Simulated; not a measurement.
Take Mg$_{2}$Ge in the anti-fluorite structure (space group Fm-3m, No. 225; a = 6.421 Å) as the base. Axes: x, y, z lie along the cube axes.

The values are results of PBE (PAW, without spin-orbit coupling), not measurements.

Before the change:

Valence-band top at Γ: 0.00, 0.00, 0.00 eV
Band gap: 0.17 eV
Smallest direct gap: 0.95 eV

One thing is altered: tensor shear ε_xy = +0.57 % (engineering shear γ = 0.0114); the atoms relax in the strained cell.

### Question
Estimate the effect on the valence-band top at Γ.

### Answer
The valence-band top at Γ (three highest levels, from the VBM) changes from 0.00, 0.00, 0.00 eV to 0.00, -0.03, -0.06 eV.

### Question
How does this affect the band gap?

### Answer
The band gap falls by 0.05 eV (0.17 eV → 0.12 eV).

### Question
How does this affect the smallest direct gap?

### Answer
The smallest direct gap shrinks by 0.034 eV to 0.91 eV.

Stability against distortions was not tested. A zero or small gap of Mg2Ge can be the functional's error rather than a property of the material.
